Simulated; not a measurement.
The parent structure is HfO2 in the fluorite structure (space group Fm-3m, No. 225; a = 5.0976 Å). Axes: x, y, z lie along the cube axes.

Calculations: PBE/PAW, no spin-orbit coupling.

Now apply this change: tensor shear ε_xy = +2.00 % (engineering shear γ = 0.0400), atoms relaxed at fixed cell.

### Question
Predict the stress tensor and what it implies for the stiffness.

### Answer
Stress of the strained cell less that of the base (GPa, compression positive):
```
   0.24   -2.62    0.00
  -2.62    0.24    0.00
   0.00    0.00    0.18
```

Then −Δσ/γ with γ = 2ε = 0.0400 gives secant stiffness values (nonlinear terms included at this strain): C66 ≈ 65 GPa.

Stability against distortions was not tested. This is not the structure that HfO2 has at room temperature and ambient pressure.
